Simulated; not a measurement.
Start of a relaxation of Pb(S,Se,Te) alloy cell Pb8S2Se3Te3 (rock salt start), prepared with a machine-learned potential:

```yaml
crystal:
  lattice:
    - [0.00000, 6.30272, 6.30272]
    - [6.29381, -0.00099, 6.30371]
    - [6.29333, 6.30323, -0.00051]
  atoms:
    - { symbol: Pb, position: [0.99763, 0.98623, 0.00238] }
    - { symbol: Pb, position: [0.00001, 0.98940, 0.51058] }
    - { symbol: Pb, position: [0.99283, 0.51686, 0.99749] }
    - { symbol: Pb, position: [0.98624, 0.51377, 0.49762] }
    - { symbol: Pb, position: [0.51376, 0.98623, 0.00238] }
    - { symbol: Pb, position: [0.50717, 0.98314, 0.50251] }
    - { symbol: Pb, position: [0.49999, 0.51060, 0.98942] }
    - { symbol: Pb, position: [0.50237, 0.51377, 0.49762] }
    - { symbol: Se, position: [0.25000, 0.25000, 0.25000] }
    - { symbol: Te, position: [0.25000, 0.25000, 0.75000] }
    - { symbol: Te, position: [0.25000, 0.75000, 0.25000] }
    - { symbol: S, position: [0.25000, 0.75000, 0.75000] }
    - { symbol: Se, position: [0.75000, 0.25000, 0.25000] }
    - { symbol: Te, position: [0.75000, 0.25000, 0.75000] }
    - { symbol: Se, position: [0.75000, 0.75000, 0.25000] }
    - { symbol: S, position: [0.75000, 0.75000, 0.75000] }
```

Calculation: PBE (plane waves to 420 eV, PAW). Scalar-relativistic, without spin–orbit coupling. Its k-point mesh 4×4×4, Fermi–Dirac width 0.01 eV.

Held fixed: nothing of the cell; free forces relaxed under 0.03 eV/Å.

What does it relax into, and how much energy is released?

The energy falls by 0.042 eV, and the end has space group C2/m, which the start had and the run cannot lower.

```yaml
crystal:
  lattice:
    - [0.00000, 6.31695, 6.31695]
    - [6.31609, 0.00174, 6.31520]
    - [6.31865, 6.31776, -0.00082]
  atoms:
    - { symbol: Pb, position: [0.99850, 0.99041, 0.00150] }
    - { symbol: Pb, position: [0.00000, 0.99319, 0.50681] }
    - { symbol: Pb, position: [0.99530, 0.51024, 0.99915] }
    - { symbol: Pb, position: [0.99042, 0.50959, 0.49850] }
    - { symbol: Pb, position: [0.50958, 0.99041, 0.00150] }
    - { symbol: Pb, position: [0.50470, 0.98976, 0.50085] }
    - { symbol: Pb, position: [0.50000, 0.50681, 0.99319] }
    - { symbol: Pb, position: [0.50150, 0.50959, 0.49850] }
    - { symbol: Se, position: [0.25000, 0.25000, 0.25000] }
    - { symbol: Te, position: [0.25000, 0.25000, 0.75000] }
    - { symbol: Te, position: [0.25000, 0.75000, 0.25000] }
    - { symbol: S, position: [0.25000, 0.75000, 0.75000] }
    - { symbol: Se, position: [0.75000, 0.25000, 0.25000] }
    - { symbol: Te, position: [0.75000, 0.25000, 0.75000] }
    - { symbol: Se, position: [0.75000, 0.75000, 0.25000] }
    - { symbol: S, position: [0.75000, 0.75000, 0.75000] }
```
